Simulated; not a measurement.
The reference is SrCl2 in the fluorite structure (space group Fm-3m, No. 225; a = 6.9078 Å).

Structures relaxed with PBEsol, spin-orbit coupling left out.

Base:

Simulated powder pattern, Cu Kα1, λ = 1.54056 Å (kinematic, ideal powder, no thermal factors, no anomalous dispersion; the 8 strongest lines at most, above 2 %, up to 2θ = 90°):

```csv
2θ (°),I/Imax (%),hkl
22.27,75,(111)
36.77,100,(220)
43.41,39,(311)
52.98,16,(400)
58.16,16,(331)
66.22,32,(422)
82.55,12,(531)
89.70,15,(620)
```

After one change:

Simulated powder pattern, Cu Kα1, λ = 1.54056 Å (kinematic, ideal powder, no thermal factors, no anomalous dispersion; the 8 strongest lines at most, above 2 %, up to 2θ = 90°):

| 2θ (°) | I/Imax (%) |
|---|---|
| 23.64 | 78 |
| 39.08 | 100 |
| 46.18 | 39 |
| 56.46 | 16 |
| 62.05 | 16 |
| 70.80 | 31 |
| 75.82 | 12 |
| 88.79 | 12 |

**Question.** Which change produced these results?
A) pressure 0.3 GPa
B) pressure 5 GPa
C) pressure −1 GPa
D) pressure 10 GPa

**Answer.** D, pressure 10 GPa. Its volume per atom is 23.03 Å³ against 27.47 Å³, and its space group is Fm-3m (No. 225).

Load acts through the strain it causes; cell and atoms are relaxed under it. Whether these cells are dynamically stable was not tested. No other phases were tried under pressure.
